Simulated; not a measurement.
## Polytypes of InP

Each stacking of close-packed layers was relaxed in full (another structure type may lie lower); h and c name layers with hexagonal and cubic neighbours, and n counts the layers along c. The k-point meshes leave errors of the order of half a meV per atom in these differences.

Values marked by level come from PBE (plane waves to 420 eV, PAW); HSE06 (plane waves to 420 eV, PAW). Geometries and values that name no level are of the first. Scalar-relativistic, without spin–orbit coupling; PBE gaps are too small against experiment. HSE06 ran on meshes of its own (6×6×2); its edges and gaps are taken over the mesh and over extra points off it, mostly where PBE has its edges.

```tsv
polytype (h, c layers)	hexagonality (%)	space group	a (Å)	c/(n a)	E − E(3C), PBE (meV/atom)	PBE gap (eV)	HSE06 gap (eV)
7H (hcccchc)	29	P3m1	4.212	0.8176	+1.5	–	–
21R (hccchcc)	29	R3m	4.212	0.8176	+1.5	–	–
10H (hccchchhcc)	40	P3m1	4.211	0.8181	+2.1	–	–
10H (hcccchhcch)	40	P3m1	4.211	0.8181	+2.2	–	–
8H (hcchhhcc)	50	P3m1	4.210	0.8185	+2.7	–	–
4H (hchc)	50	P6_3mc	4.210	0.8185	+2.7	–	1.22
10H (hchhhhhhhc)	80	P3m1	4.208	0.8197	(withheld)	–	–
```

### Question
Some entries are withheld; supply them.

### Answer

- 10H (hchhhhhhhc), E − E(3C), PBE (meV/atom): +4.4
